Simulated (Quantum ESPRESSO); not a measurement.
Input and output of a self-consistent single point for ZnO (P6_3mc, 8 atoms in the cell) (Quantum ESPRESSO).

Computed with PBEsol, GBRV 1.5 ultrasoft (PBESOL) pseudopotentials (plane waves; Quantum ESPRESSO).

```
ZnO
1.0
    3.10287     0.00000     0.00000
   -1.55144     2.68717     0.00000
    0.00000     0.00000    10.15801
Zn O
4 4
Direct
  0.00000   0.00000   0.00000
  0.00000   0.00000   0.50000
  0.66667   0.33333   0.75018
  0.33333   0.66667   0.25018
  0.00000   0.00000   0.81216
  0.00000   0.00000   0.31216
  0.66667   0.33333   0.56329
  0.33333   0.66667   0.06329
```

Reference input (self-consistent single point, DFT, PBEsol, plane waves, GBRV 1.5 ultrasoft (PBESOL) pseudopotentials): ecutwfc = 50 Ry; ecutrho = 250 Ry; occupations = smearing; smearing = fd; degauss = 0.0073499 Ry; potentials = {Zn: zn_pbesol_v1.uspp.F.UPF, O: o_pbesol_v1.2.uspp.F.UPF}; K_POINTS = automatic 8 8 3 0 0 0; conv_thr = 1e-10 Ry; mixing_beta = 0.3. This run's input differs from it in these lines:

```diff
@@ -13,4 +13,4 @@
     ntyp = 2,
-    ecutwfc = 50,
-    ecutrho = 250,
+    ecutwfc = 88,
+    ecutrho = 440,
     occupations = 'smearing',
```

Log, with long lists cut:

```
     Self-consistent Calculation

     iteration #  1     ecut=    88.00 Ry     beta= 0.30

---- Real-time Memory Report at c_bands before calling an iterative solver
           330 MiB given to the printing process from OS
           229 MiB allocation reported by mallinfo(arena+hblkhd)
------------------

     total energy              =   -1973.86497671 Ry
     estimated scf accuracy    <       1.57664372 Ry

     iteration #  2     ecut=    88.00 Ry     beta= 0.30

---- Real-time Memory Report at c_bands before calling an iterative solver
           522 MiB given to the printing process from OS
   [... lines left out ...]

---- Real-time Memory Report at c_bands before calling an iterative solver
           552 MiB given to the printing process from OS
           290 MiB allocation reported by mallinfo(arena+hblkhd)
------------------

     total energy              =   -1974.11718139 Ry
     estimated scf accuracy    <          3.0E-10 Ry

     iteration # 12     ecut=    88.00 Ry     beta= 0.30

---- Real-time Memory Report at c_bands before calling an iterative solver
           552 MiB given to the printing process from OS
           290 MiB allocation reported by mallinfo(arena+hblkhd)
------------------
     End of self-consistent calculation

     the Fermi energy is    11.2658 ev

!    total energy              =   -1974.11718141 Ry
     estimated scf accuracy    <          1.6E-11 Ry
     smearing contrib. (-TS)   =      -0.00005062 Ry
     internal energy E=F+TS    =   -1974.11713079 Ry

     convergence has been achieved in  12 iterations

     Forces acting on atoms (cartesian axes, Ry/au):

     atom    1 type  1   force =    -0.00000000   -0.00000000   -0.00145365
     atom    2 type  1   force =    -0.00000000    0.00000000   -0.00145365
     atom    3 type  1   force =     0.00000000   -0.00000000    0.00016875
     atom    4 type  1   force =    -0.00000000   -0.00000000    0.00016875
     atom    5 type  2   force =     0.00000000    0.00000000    0.00451945
   [... lines left out ...]

     Total force =     0.008128     Total SCF correction =     0.000025

          total   stress  (Ry/bohr**3)                   (kbar)     P=      205.26
   0.00141400   0.00000000  -0.00000000          208.01        0.00       -0.00
   0.00000000   0.00141400  -0.00000000            0.00      208.01       -0.00
   0.00000000   0.00000000   0.00135796            0.00        0.00      199.76

   JOB DONE.
```

The run converged in 12 iterations. Against the reference run the free energy goes down by 17.7 meV/atom, the pressure goes from 19.87 to 20.53 GPa, the largest force stays at 0.116 eV/Å and the gap on the mesh moves little (0.802 to 0.804 eV).

The starting cell was generated: these elements placed on a structure prototype, without a prior relaxation; it need not be a known phase or ordering of this composition. Its lattice was rescaled by a random factor within 2.5 % of one.

Cost on one core of a shared machine: roughly 3 min.
